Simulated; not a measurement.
Antifluorite Rb2S, treated with RPBE (plane waves, PAW).

Input:

Input:
```yaml
crystal:
  lattice:
    - [0.0, 4.0092507538, 4.0092507538]
    - [4.0092507538, 0.0, 4.0092507538]
    - [4.0092507538, 4.0092507538, 0.0]
  atoms:
    - { symbol: Rb, position: [0.25, 0.25, 0.25] }
    - { symbol: Rb, position: [0.75, 0.75, 0.75] }
    - { symbol: S, position: [0.0, 0.0, 0.0] }
basis:
  ecutwfc: 520
  ecutrho_ratio: 4
  xc_grid: 2
kpoints:
  mp_grid: { grid: [8, 8, 8] }
  band_path:
    path:
      - [0.0, 0.0, 0.0]
      - [0.071429, 0.0, 0.071429]
      - [0.142857, 0.0, 0.142857]
      - [0.214286, 0.0, 0.214286]
      - [0.285714, 0.0, 0.285714]
      - [0.357143, 0.0, 0.357143]
      - [0.428571, 0.0, 0.428571]
      - [0.5, 0.0, 0.5]
      - [0.5625, 0.125, 0.5625]
      - [0.625, 0.25, 0.625]
      - [0.375, 0.375, 0.75]
      - [0.328125, 0.328125, 0.65625]
      - [0.28125, 0.28125, 0.5625]
      - [0.234375, 0.234375, 0.46875]
      - [0.1875, 0.1875, 0.375]
      - [0.140625, 0.140625, 0.28125]
      - [0.09375, 0.09375, 0.1875]
      - [0.046875, 0.046875, 0.09375]
      - [0.083333, 0.083333, 0.083333]
      - [0.166667, 0.166667, 0.166667]
      - [0.25, 0.25, 0.25]
      - [0.333333, 0.333333, 0.333333]
      - [0.416667, 0.416667, 0.416667]
      - [0.5, 0.5, 0.5]
      - [0.5, 0.45, 0.55]
      - [0.5, 0.4, 0.6]
      - [0.5, 0.35, 0.65]
      - [0.5, 0.3, 0.7]
      - [0.5, 0.25, 0.75]
      - [0.5, 0.166667, 0.666667]
      - [0.5, 0.083333, 0.583333]
    npoints: 1
hamiltonian:
  xc: rpbe
  dispersion: none
  pseudopotentials: { kind: paw }
scf:
  occupations: { method: fermi_dirac, width: 0.01 }
  convergence: { dr2_threshold: 0.0000000003 }
output:
  forces: true
  stress: true
  eigenvalues: true
  write_bands: true
```

From the output:

```
Crystal: 3 atoms, lattice volume = 128.890 Å³
Basis set: ecut = 520 eV, 3479 PW (Γ), exchange–correlation on 90×90×90 points (8 copies of the dense FFT grid, shifted against one another)
Bands: 16, of which v1, the nominal top of the filled ones, is band 12 counted from 1 (11 counted from 0)
Symmetry: 48 space group operations
Space group: Fm-3m (ITA 225), of the structure as read, at distance tolerance 5.1e-5 Å
k-points: 29 of 512
Functional: x = rpbe, c = pbe(β = 0.06672455060314922)
SCF iter   1: F=—  HF=-7456.770831 eV  |F-HF|=—  |Δ(HF+E_count)|=         —  Δρ=2.32e-3  dr2=1.48e-2
SCF iter   2: F=—  HF=-7456.770309 eV  |F-HF|=—  |Δ(HF+E_count)|=   5.22e-4  Δρ=1.49e-3  dr2=3.24e-3
  ...
SCF iter   7: F=—  HF=-7456.770306 eV  |F-HF|=—  |Δ(HF+E_count)|=   1.97e-7  Δρ=7.75e-7  dr2=5.65e-10
SCF iter   8: F=-7456.770306 eV  HF=-7456.770306 eV  |F-HF|=4.66e-10  |Δ(HF+E_count)|=   2.06e-8  Δρ=1.38e-7  dr2=2.12e-11
SCF 1 converged in 8 iterations: F = -7456.770306 eV  dr2 = 2.12e-11
SCF converged after 8 iterations
Free energy (F): -7456.770306 eV
Internal energy: -7456.770306 eV  (E = F + TS)
E sigma→0 (E₀):  -7456.770306 eV
Fermi energy:    3.818706 eV
--- Forces (eV/Å), atoms counted from 1 ---
  atom   1  Rb    -0.00000000     0.00000000    -0.00000000
  atom   2  Rb    -0.00000000    -0.00000000     0.00000000
  atom   3  S     -0.00000000     0.00000000    -0.00000000
--- Stress (GPa, compression-positive) ---
       -0.000001       0.000000       0.000000
        0.000000      -0.000001       0.000000
        0.000000       0.000000      -0.000001
  P = ⅓ Tr σ = -0.0000 GPa (-0.000 kbar)
```

The PAW data were made under PBE.

Note: the cell is over a tenth larger than the published one: the level's own overestimate first of all, though another phase or state, or a fault of the published cell, is possible.

Computing time: very roughly 4 core-seconds.
